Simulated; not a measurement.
**A computed series for hypothetical P6_3/mmc SiS2: element substitutions**

Consider SiS2 in the 2H-MoS2 type structure (space group P6_3/mmc, No. 194; a hypothetical phase, not in the database extracts checked; layered, stacked along the Cartesian z axis).

```
CELL_PARAMETERS angstrom
      3.17910     0.00000     0.00000
     -1.58955     2.75318     0.00000
      0.00000     0.00000    11.31533
ATOMIC_POSITIONS crystal
  Si 0.33333 0.66667 0.25000
  Si 0.66667 0.33333 0.75000
  S  0.33333 0.66667 0.62154
  S  0.66667 0.33333 0.12154
  S  0.66667 0.33333 0.37846
  S  0.33333 0.66667 0.87846
```

Each row replaces one element on all its sites; cell and atoms are relaxed.

Method: PBEsol-D3(BJ), no SOC.

```json
[
 {"change": "base", "shortest interatomic distance": "2.341 Å", "density": "3.09 g/cm³"},
 {"change": "Si → Pb", "shortest interatomic distance": "2.757 Å", "density": "6.95 g/cm³"},
 {"change": "Si → Pt", "shortest interatomic distance": "2.422 Å", "density": "8.75 g/cm³"},
 {"change": "Si → H", "shortest interatomic distance": "2.072 Å", "density": "2.92 g/cm³"}
]
```

No phonon test of stability was made. As relaxed here, PbS2, PtS2 and HS2 are hypothetical phases, not in the database extracts checked. The final runs are not spin-polarised. All four relaxed cells keep the space group P6_3/mmc, so distortions that lower the symmetry are not covered. PbS2, PtS2 and HS2 all changed shape markedly on relaxing and may have left the parent's layered structure type. In HS2 the shortest distance is between two S atoms (H–S is 2.093 Å); in the other rows it is between S and the substituted element or Si.
